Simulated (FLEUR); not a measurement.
FLEUR run on a (001) slab of Hf (cut from a parent of space group no. 194; 2 atoms in the cell): self-consistent single point.

Method of the run: PBE, all-electron FLAPW (FLEUR, film geometry), scalar-relativistic valence run with FLEUR.

```
CELL_PARAMETERS angstrom
      3.20595     0.00000     0.00000
     -1.60298     2.77643     0.00000
      0.00000     0.00000    16.53760
ATOMIC_POSITIONS crystal
  Hf 0.66667 0.33333 0.42328
  Hf 0.33333 0.66667 0.57672
```

Reference input (self-consistent single point, DFT, PBE, all-electron FLAPW (FLEUR, film geometry), scalar-relativistic valence): Kmax = 3.8 1/bohr; GmaxXC = 15.2 1/bohr; xcFunctional = pbe; jspins = 1; l_soc = F; mode = hist; fermiSmearingEnergy = 0.00367493 Htr; mesh (inpgen div1-3) = 6 6 1; inpgen gamma flag = true; Gmax = 15.2 1/bohr; numbands = 0; maxIterBroyd = 40. This run's input differs from it in these lines:

```diff
@@ -23,3 +23,3 @@
    <calculationSetup>
-      <cutoffs Kmax="3.8" Gmax="15.2" GmaxXC="15.2" numbands="0"/>
+      <cutoffs Kmax="4.16" Gmax="16.6" GmaxXC="16.6" numbands="0"/>
       <scfLoop itmax="60" minDistance="0.00001" maxIterBroyd="40" imix="Anderson" alpha="0.05" precondParam="0.8" spinf="2.0"/>
```

Output (repeated stretches shortened):

```
 Iteration:     1   Distance:      10.49399081 me/bohr^3
 Iteration:     2   Distance:       9.70663830 me/bohr^3
 Iteration:     3   Distance:       4.49412143 me/bohr^3
 Iteration:     4   Distance:       2.48895000 me/bohr^3
 Iteration:     5   Distance:       1.75119023 me/bohr^3
   [... 27 lines left out ...]
 Iteration:    33   Distance:       0.00003631 me/bohr^3
 Iteration:    34   Distance:       0.00003750 me/bohr^3
 Iteration:    35   Distance:       0.00008772 me/bohr^3
 Iteration:    36   Distance:       0.00000812 me/bohr^3
 Reset of history
 Run finished successfully
 Stop message:
   Structural relaxation: new displacements generated

[file out, last iteration]
             iter=     37
[...]
          vacuum :                            -0.0051918999
 9990nmzxy=  100
 9992nmzdiff=  153
          vacuum :                            -0.0426222056
          total density-effective poten   -5.2319070573E+04
          vacuum :                            -0.0317656777
          total charge density-energy d   -6.1972143481E+02
 Updated energy parameters for spin:           1
[...]
 fermi energy and band-weighting factors:

[...]
FERMIE:
          first approx. to ef    (T=0)  :  -0.163983 htr   (energy of the highest occ. eigenvalue)
          number of occ. states  (T=0)  :        180
          first approx. to seigv (T=0)  : -44.241261 htr
   [... lines left out ...]
FERHIS:  Fermi-Energy by histogram:
          bandgap                     :   0.002081 htr
          charge neutrality (T=0)     :   0.000000    (zero if the highest occ. eigenvalue is "entirely" occupied)
     EF_NEWTON:  Adjust Fermi-Energy by Newton-Method.
 Direct bandgap for spin            1 :    1.3889390837363597E-002  Htr
   [... lines left out ...]
 ---->    (input%tkb*entropy) TS=              0.0051849317 htr
 ---->    free energy=                    -30195.6003544595 htr
      extrapolation for T->0
 ---->    total electron energy=          -30195.5977619936 htr
 ***** TOTAL FORCES ON ATOMS *****
 TOTAL FORCE FOR ATOM TYPE=  1  X= -3.029   Y=  1.749   Z= -2.398
                       FX_TOT= 0.000000 FY_TOT= 0.000000 FZ_TOT= 0.021212
```

The run converged in 36 iterations. FLEUR gives forces in its relaxation mode, with a further iteration, so its stop message speaks of a relaxation. Against the reference run the free energy drops by 8.0 meV/atom and the largest force moves little (1.092 to 1.091 eV/Å).

The starting cell has typed, rounded lattice constants, without a prior relaxation at this level. The slab is cut from that crystal, and its faces are unrelaxed. Its lattice was rescaled by up to half a per cent. Spin-orbit coupling is off. Values depend on the basis (sphere radii, cutoffs, local orbitals), which need not be converged. Forces in this geometry exceed 1 eV/Å. The log's line on a gap gives a spacing of levels on this mesh, which the program prints for metals too.

Cost on one core of a shared machine: roughly 2 min.
